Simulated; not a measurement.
**Response to strain in Lu**

The reference is Lu in the hcp (Mg type) structure (space group P6_3/mmc, No. 194; relaxed with 0.1 eV smearing).

```
Lu
1.0
    3.44317     0.00000     0.00000
   -1.72159     2.98188     0.00000
    0.00000     0.00000     5.36685
Lu
2
Direct
  0.66667   0.33333   0.75000
  0.33333   0.66667   0.25000
```

Cartesian axes are those of the cell as printed.

Strains are applied to the cell and any free atomic positions relax.

Level of theory: PBEsol (PAW, scalar-relativistic without spin-orbit coupling).

Notes on the quantities. energy relative to the base: free energy F.

| uniaxial strain ε_xx (%) | energy relative to the base (meV/atom) |
|---|---|
| 0 | 0.0 |
| 0.5 | 0.2 |
| 1 | 0.8 |
| 1.5 | ? |
| 2 | 3.2 |
| 2.5 | 5.0 |
| 3 | 7.1 |

Question: Fit ΔE = Aε² + Bε³ (ε in %) to the rows shown and predict the withheld row.

Answer: Least squares on the printed values gives A = 0.827 and B = -0.012 meV/atom (largest residual 0.0 meV/atom); this predicts 1.8 meV/atom, and the run gives 1.8 meV/atom, in agreement.

Whether these cells are dynamically stable was not tested.
